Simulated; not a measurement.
S on the 1x1 (111) surface of fcc Pd, one in a 1x1 cell, energies for each (6.7 Å²). Energies are against ⅛ S8(g), without zero-point or thermal terms; each row is named by its start.

Computed with PBE (plane waves to 420 eV, PAW).

Set-up: 5 atoms, 6.8 Å thick at the start under the adsorbate (thin: gaps and levels are the slab's own); mesh 12x12x1; 0.1 eV smearing; dipole correction on; 2 atoms held, the rest relaxed; each run with such symmetry as its start has; spin where the adsorbate may keep a moment, no spin-orbit, no U, no dispersion correction.

A negative adsorption energy means that the adsorbate is more stable on the surface than in its reference. Starts that drift may end in the same place. Heights count from the host atoms within 0.3 Å of the top one.

```csv
starting site,E_ads (eV),height (Å),nearest host atom (Å),bonded to,Δ work function (eV),lateral drift (Å),moment (μB)
top Pd,-0.09,2.24,Pd 2.24,Pd,-0.30,0.0,0.0
hollow Pd-Pd-Pd over Pd at depth 2.3 Å,-0.04,1.83,Pd 2.44,3 Pd,-0.35,0.0,–
hollow Pd-Pd-Pd over Pd at depth 4.5 Å,-0.12,1.82,Pd 2.43,3 Pd,-0.41,0.0,–
bridge Pd-Pd (span 2.8 Å),-0.12,1.82,Pd 2.43,3 Pd,-0.41,0.8,–
```
